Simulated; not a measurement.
**KNbO3: pressure series**

The parent structure is KNbO₃ (space group P4mm, No. 99; a = 3.992 Å, c = 4.229 Å).

Cell and atoms are relaxed at each pressure.

Method: plane-wave PAW DFT at the PBE level (unnamed code 420 eV), no SOC, earlier PAW set.

Candidates:
(a) pressure −2 GPa
(b) pressure 15 GPa
(c) pressure 4.5 GPa
(d) pressure 22.5 GPa

For the base:

The band gap comes out as 1.60 eV.

Q: Order them by band gap, highest first.

A: (d) pressure 22.5 GPa (1.75 eV), (b) pressure 15 GPa (1.70 eV), (a) pressure −2 GPa (1.65 eV), (c) pressure 4.5 GPa (1.62 eV)

Load acts through the strain it causes; cell and atoms are relaxed under it. Whether these cells are dynamically stable was not tested. Competing high-pressure phases were not computed. This is not the structure that KNbO3 has at room temperature and ambient pressure.
